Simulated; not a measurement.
Start from BiOF (space group P4/nmm, No. 129; a = 3.737 Å, c = 6.163 Å).

Modification: a negative pressure, −1 GPa.

Levels (PAW): PBEsol (420 eV, no spin-orbit coupling); PBEsol+SOC (420 eV, spin-orbit coupling included).

The geometry is relaxed with PBEsol.

| Item | Result |
|---|---|
| PBEsol electron mass | 0.90 mₑ along k, 0.41 mₑ across (at Z) |
| PBEsol lowest conduction level above the VBM at special points | Z 3.14 eV; Γ 3.71 eV; R 4.04 eV; X 4.26 eV |
| PBEsol width of the top valence band | 1.08 eV |

With PBEsol+SOC at the same geometry, the electron mass changes from 0.90 mₑ along k, 0.41 mₑ across (at Z) to 0.91 mₑ along k, 0.53 mₑ across (at Z); the lowest conduction level above the VBM at special points changes from Z 3.14 eV; Γ 3.71 eV; R 4.04 eV; X 4.26 eV to Z 2.72 eV; Γ 3.40 eV; R 3.65 eV; X 3.82 eV; the width of the top valence band drops by 0.04 eV (1.08 eV → 1.04 eV).

Single points use the geometry relaxed with PBEsol. Differences between runs with and without spin-orbit coupling are approximate. With Bi present, leaving out spin-orbit coupling can change the band edges. The levels and masses belong to the bands next to the band gap. Load acts through the strain it causes; cell and atoms are relaxed under it. Masses are band curvatures over ±0.01 Å⁻¹ around the edge. Along k means along the line from Γ to the band edge. Stability against distortions was not tested.
